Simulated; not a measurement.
Start of a relaxation of wurtzite ZnO, (10-10) cell, strained to AlN (held in plane at the lattice of AlN):

```yaml
crystal:
  lattice:
    - [3.13023, 0.00000, 0.00000]
    - [0.00000, 5.01815, 0.00000]
    - [0.00000, 0.00000, 5.90485]
  atoms:
    - { symbol: Zn, position: [0.00000, 0.00000, 0.00000] }
    - { symbol: O, position: [0.00000, 0.37600, 0.00000] }
    - { symbol: Zn, position: [0.50000, 0.50000, 0.16667] }
    - { symbol: O, position: [0.50000, 0.87600, 0.16667] }
    - { symbol: Zn, position: [0.50000, 0.00000, 0.50000] }
    - { symbol: O, position: [0.50000, 0.37600, 0.50000] }
    - { symbol: Zn, position: [0.00000, 0.50000, 0.66667] }
    - { symbol: O, position: [0.00000, 0.87600, 0.66667] }
```

Computed with PBE (plane waves to 420 eV, PAW). No spin–orbit coupling. Its k-point mesh 10×6×5, Fermi–Dirac width 0.01 eV.

Held fixed: cell quantities a, b, angles; free forces relaxed under 0.01 eV/Å.

Question: What does it relax into, and how much energy is released?

Answer: The energy falls by 0.238 eV, and the end has space group Cmc2_1, which the start had and the run cannot lower.

```yaml
crystal:
  lattice:
    - [3.13023, 0.00000, 0.00000]
    - [0.00000, 5.01815, 0.00000]
    - [0.00000, 0.00000, 5.98500]
  atoms:
    - { symbol: Zn, position: [0.00000, 0.99003, 0.99409] }
    - { symbol: O, position: [0.00000, 0.38597, 0.99031] }
    - { symbol: Zn, position: [0.50000, 0.49003, 0.17258] }
    - { symbol: O, position: [0.50000, 0.88597, 0.17636] }
    - { symbol: Zn, position: [0.50000, 0.99003, 0.49409] }
    - { symbol: O, position: [0.50000, 0.38597, 0.49031] }
    - { symbol: Zn, position: [0.00000, 0.49003, 0.67258] }
    - { symbol: O, position: [0.00000, 0.88597, 0.67636] }
```
